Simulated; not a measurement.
Abridged output:

```
Pseudopotential: Re, paw, valence charge 15
Pseudopotential: Ru, paw, valence charge 16
Crystal: 2 atoms, lattice volume = 27.893 Å³
Basis set: ecut = 420 eV, 537 PW (Γ), exchange–correlation on 40×40×54 points (8 copies of the dense FFT grid, shifted against one another)
Bands: 20, of which v1, the nominal top of the filled ones, is band 16 counted from 1 (15 counted from 0)
Symmetry: 16 space group operations
k-points: 315 of 3468
Functional: x = pbesol(κ = 0.804, μ = 0.12345679012345678), c = pbesol(β = 0.046)
SCF iter   1: F=—  HF=-16553.729334 eV  |F-HF|=—  |Δ(HF+E_count)|=         —  Δρ=8.22e-3  dr2=1.53e-2  ethr=1.77e-3  ⟨swp⟩=5.2  Hψ=26882  notcnv=0
SCF iter   2: F=—  HF=-16553.729150 eV  |F-HF|=—  |Δ(HF+E_count)|=   1.83e-4  Δρ=5.41e-3  dr2=1.19e-2  ethr=4.94e-5  ⟨swp⟩=2.1  Hψ=10512  notcnv=0
SCF 1 converged in 8 iterations: F = -16553.727890 eV  dr2 = 1.55e-11
SCF converged after 8 iterations
Free energy (F): -16553.727890 eV
Internal energy: -16553.716586 eV  (E = F + TS)
E sigma→0 (E₀):  -16553.722238 eV
Entropy (-TS):   -0.011304 eV (-5.652 meV/atom)
Fermi energy:    24.140020 eV
--- Forces (eV/Å), atoms counted from 1 ---
  atom   1  Re     0.00000000     0.00000000     0.00000000
  atom   2  Ru    -0.00000000    -0.00000000     0.00000000
--- Stress (GPa, compression-positive) ---
        0.003333       0.000000       0.000000
        0.000000       0.003333       0.000000
        0.000000       0.000000       0.005484
  P = ⅓ Tr σ = 0.0041 GPa (0.041 kbar)
```

### Question
What was computed, and what are the main results?

### Answer
Ordered tetragonal ReRu (P4/mmm, a = 2.701 Å, c = 3.822 Å), 2 atoms in the cell, with PBEsol (plane waves to 420 eV, PAW, no spin-orbit coupling). The last SCF converged to F = -16553.727890 eV, or -8276.8639 eV per atom, at a pressure of 0.00 GPa. The total energy compares only with runs of the same code, potentials and settings.

No phonon test of stability was made. All final runs are without spin polarisation. The cell was made from TaRu by this change: Ta → Re; the result is a hypothetical phase, not in the database extracts checked. ReRu changed shape or symmetry markedly on relaxing and may have left the parent's structure type.
